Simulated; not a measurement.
Band offset of BaS/KBr (001) on KBr by the potential line-up, from a (001) superlattice of 6 layers of BaS and 6 of KBr (both in the rock salt type), in-plane lattice that of KBr; the cell holds Ba6S6K6Br6. Offsets are the edge of KBr less that of BaS.

Methods: PBE (plane waves to 420 eV, PAW); HSE06 (plane waves to 420 eV, PAW). Geometries and values that name no level are of the first. No spin–orbit coupling; PBE gaps are too small against experiment. Its k-point mesh 5×5×1, Fermi–Dirac width 0.01 eV. HSE06 ran on meshes of its own (4×4×3); its edges and gaps are taken over the mesh and over extra points off it, mostly where PBE has its edges.

| quantity (eV) | BaS | KBr |
|---|---|---|
| valence edge over the bulk's mean potential (HSE06) | 0.956 | -1.874 |
| conduction edge over the same (HSE06) | 4.062 | 3.598 |

In the superlattice the mean electrostatic potential energy in KBr lies +0.962 eV against that in BaS (PBE).

### Question
Work out the offsets and the type of alignment.

### Answer
Valence: -1.874 − (0.956) + (+0.962) = -1.87 eV. Conduction: 3.598 − (4.062) + (+0.962) = +0.50 eV. The junction is type I (straddling).
